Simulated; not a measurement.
The parent structure is GaAs in the zinc blende structure (space group F-43m, No. 216; a = 5.659 Å).

The other end (x = 1) is AlAs in the zinc blende structure (space group F-43m, No. 216): 22.84 Å³/atom, gap 1.34 eV.

Calculations: PBEsol (PAW; 420 eV plane waves; spin-orbit coupling left out).

For the base:

- Electron mass = 0.025 mₑ (at Γ)
- Volume per atom = 22.65 Å³
- Hole mass = 0.025, 0.34, 0.34 mₑ (at Γ)
- Band gap = 0.42 eV

Modification: Al replaces 25.0 % of the Ga, ordered in a cell of 8 atoms (starting symmetry P-43m) and fully relaxed.

Starting cell:

```yaml
crystal:
  lattice:
    - [-5.66292, 0.00000, 0.00000]
    - [0.00000, -5.66292, 0.00000]
    - [0.00000, 0.00000, 5.66292]
  atoms:
    - { symbol: As, position: [0.25000, 0.25000, 0.75000] }
    - { symbol: As, position: [0.75000, 0.25000, 0.25000] }
    - { symbol: As, position: [0.25000, 0.75000, 0.25000] }
    - { symbol: As, position: [0.75000, 0.75000, 0.75000] }
    - { symbol: Ga, position: [0.00000, 0.00000, 0.00000] }
    - { symbol: Ga, position: [0.50000, 0.00000, 0.50000] }
    - { symbol: Ga, position: [0.00000, 0.50000, 0.50000] }
    - { symbol: Al, position: [0.50000, 0.50000, 0.00000] }
```

Q: Estimate the effect on the mean first-shell distances, electron mass, volume per atom, hole mass and band gap.

A: The mean first-shell distances is Ga–As 2.452 Å (end compound 2.450 Å), Al–As 2.452 Å (end compound 2.457 Å); the electron mass changes from 0.025 mₑ (at Γ) to 0.048 mₑ (at Γ); the volume per atom grows by 0.06 Å³ (22.65 Å³ → 22.71 Å³); the hole mass (degenerate bands, along [100]) becomes 0.047, 0.39, 0.39 mₑ (at Γ) (base: 0.025, 0.34, 0.34 mₑ (at Γ)); the band gap goes up by 0.33 eV to 0.75 eV.

These are small ordered cells, not random alloys; other orderings at the same x differ. Masses are band curvatures over ±0.01 Å⁻¹ around the edge. Whether these cells are dynamically stable was not tested.
